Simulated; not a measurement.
Start from Pd in the fcc (Cu type) structure (space group Fm-3m, No. 225; a = 3.943 Å).

(Cell as relaxed with PBE.)

Levels (PAW): PBE (420 eV, scalar-relativistic without spin-orbit coupling); r2SCAN (500 eV, spin-orbit coupling left out).

Each level relaxes its own structure.

| base | PBE | r2SCAN |
|---|---|---|
| volume per atom | 15.32 Å³ | 14.93 Å³ |
| lattice parameter a | 3.943 Å | 3.908 Å |
| band gap | zero | zero |

The change: full substitution Pd → Co, then cell and atoms are relaxed.

```
quantity                       PBE  r2SCAN
-------------------  -------------  ------
largest site moment        1.72 μB     [?]
volume per atom           10.91 Å³     [?]
magnetic state       ferromagnetic     [?]
```

**Question.** Given the PBE results, estimate those of r2SCAN.

**Answer.** 
- largest site moment, r2SCAN: 1.95 μB
- volume per atom, r2SCAN: 10.84 Å³
- magnetic state, r2SCAN: ferromagnetic

PBE's largest site moment lies 0.236 μB below r2SCAN's; PBE's volume per atom lies 0.07 Å³ above r2SCAN's (0.6 %); the two agree on the magnetic state. Neither level is exact; r2SCAN is the comparison here, not a measurement.

Other magnetic orders, which the real material may have, were not ruled out. Stability against distortions was not tested. Spin-polarised in the final run: PBE Co and r2SCAN Co; the other runs are not. Pd has a high density of states at the Fermi level and may be magnetic at this level. This is not the structure that Co has at room temperature and ambient pressure.
